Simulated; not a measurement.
The structure below was relaxed with DFT with PBE, PAW potentials and a 420 eV plane-wave cutoff, no spin-orbit coupling.

Space group F-43m (No. 216); a = 4.809 Å, b = 4.809 Å, c = 4.809 Å, α = 90.00°, β = 90.00°, γ = 90.00°

```
atom  site  symmetry       x       y       z
----  ----  --------  ------  ------  ------
As      4c      -43m  0.2500  0.2500  0.2500
B       4a      -43m  0.0000  0.0000  0.0000
```

### Question
Write out a cell with all atoms.

### Answer
```cif
data_As4B4
_chemical_formula_sum 'As4 B4'
_space_group_name_H-M_alt 'P 1'
_space_group_IT_number 1
_cell_length_a 4.80927
_cell_length_b 4.80927
_cell_length_c 4.80927
_cell_angle_alpha 90.000
_cell_angle_beta 90.000
_cell_angle_gamma 90.000
loop_
_space_group_symop_operation_xyz
  'x, y, z'
loop_
_atom_site_label
_atom_site_type_symbol
_atom_site_fract_x
_atom_site_fract_y
_atom_site_fract_z
_atom_site_occupancy
As1 As 0.25000 0.25000 0.25000 1
B1 B 0.00000 0.00000 0.00000 1
As2 As 0.25000 0.75000 0.75000 1
B2 B 0.00000 0.50000 0.50000 1
As3 As 0.75000 0.25000 0.75000 1
B3 B 0.50000 0.00000 0.50000 1
As4 As 0.75000 0.75000 0.25000 1
B4 B 0.50000 0.50000 0.00000 1
```
This is the conventional cell.

No symmetry-breaking start was tried, so stability is untested. The cell is InAs, after this change: In → B.
